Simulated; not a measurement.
PtSb (model structure, started from the CoSn type, P6/mmm, No. 191, 6 atoms in the cell): equilibrium lattice constant a by level of theory

No measured value is used here.

**Question.** Put these levels in order of the equilibrium lattice constant a that they give for PtSb (model structure, started from the CoSn type, P6/mmm, No. 191, 6 atoms in the cell), smallest first: LDA, PBE, PBEsol, r²SCAN, r²SCAN+rVV10.

**Answer.** LDA (5.764 Å), PBEsol (5.799 Å), PBE (5.901 Å), r²SCAN+rVV10 (5.927 Å), r²SCAN (5.973 Å)

The crystal itself was run without spin with PBE, r²SCAN+rVV10, PBEsol, LDA, r²SCAN; a magnetic state was not tried in these runs. Density-functional levels without +SOC have no spin–orbit coupling. Cutoffs differ between the levels. The program's density-functional and Hartree–Fock values are scalar-relativistic unless marked +SOC, with PAW data made under PBE.

A model structure was made by putting elements into a prototype or built by hand; it is no filed structure, need not be a known phase, and can be a saddle point held by its symmetry.
